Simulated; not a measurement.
Zinc-blende LiCl (model structure), treated with PBE (PAW).

Run with plane-wave cutoff 500 eV, 10×10×10 k mesh, gaussian smearing 0.02 eV, scalar-relativistic PAW data made under PBE.

Cell (relaxed at this level):

```xyz
2
Lattice="0.0000 2.7577 2.7577 2.7577 0.0000 2.7577 2.7577 2.7577 0.0000" Properties=species:S:1:pos:R:3 pbc="T T T"
Li     0.0000     0.0000     0.0000
Cl     1.3788     1.3788     1.3788
```

Q: Estimate the band gap that the calculation returns.

A: 
- band gap: 5.96 eV (on the SCF k mesh)

Note: the cell keeps the symmetry of its start, so it can be a saddle point.

The computed numbers hold no vibrational or temperature effects.

A model structure was made by putting elements into a prototype or built by hand; it is no filed structure, need not be a known phase, and can be a saddle point held by its symmetry.

The program is a code for electronic structure.
